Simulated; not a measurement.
Take HgSe in the zinc blende structure (space group F-43m, No. 216; a = 6.260 Å) as the base.

Structures relaxed with DFT with PBE, PAW potentials and a 420 eV plane-wave cutoff, no spin-orbit coupling.

Base:

Simulated powder pattern, Mo Kα, λ = 0.71073 Å (kinematic, ideal powder, no thermal factors, no anomalous dispersion; the 8 strongest lines at most, above 2 %, up to 2θ = 40°):

```json
[
 {"2θ (°)": "11.29", "I/Imax (%)": "100", "hkl": "(111)"},
 {"2θ (°)": "13.04", "I/Imax (%)": "16", "hkl": "(200)"},
 {"2θ (°)": "18.48", "I/Imax (%)": "74", "hkl": "(220)"},
 {"2θ (°)": "21.70", "I/Imax (%)": "57", "hkl": "(311)"},
 {"2θ (°)": "28.65", "I/Imax (%)": "26", "hkl": "(331)"},
 {"2θ (°)": "32.29", "I/Imax (%)": "30", "hkl": "(422)"},
 {"2θ (°)": "34.31", "I/Imax (%)": "20", "hkl": "(333)"},
 {"2θ (°)": "39.25", "I/Imax (%)": "19", "hkl": "(531)"}
]
```

One thing is altered: cell and atoms relaxed at a pressure of 0.9 GPa.

Question: How do the reflections move or split?

Answer: 
Simulated powder pattern, Mo Kα, λ = 0.71073 Å (kinematic, ideal powder, no thermal factors, no anomalous dispersion; the 8 strongest lines at most, above 2 %, up to 2θ = 40°):

```json
[
 {"2θ (°)": "11.36", "I/Imax (%)": "100", "hkl": "(111)"},
 {"2θ (°)": "13.12", "I/Imax (%)": "16", "hkl": "(200)"},
 {"2θ (°)": "18.60", "I/Imax (%)": "74", "hkl": "(220)"},
 {"2θ (°)": "21.85", "I/Imax (%)": "57", "hkl": "(311)"},
 {"2θ (°)": "28.85", "I/Imax (%)": "26", "hkl": "(331)"},
 {"2θ (°)": "32.51", "I/Imax (%)": "30", "hkl": "(422)"},
 {"2θ (°)": "34.55", "I/Imax (%)": "20", "hkl": "(333)"},
 {"2θ (°)": "39.52", "I/Imax (%)": "19", "hkl": "(531)"}
]
```

The indices refer to the base's conventional cell; one index is shown for lines that coincide.

Load acts through the strain it causes; cell and atoms are relaxed under it. Whether these cells are dynamically stable was not tested. All final runs are without spin polarisation.
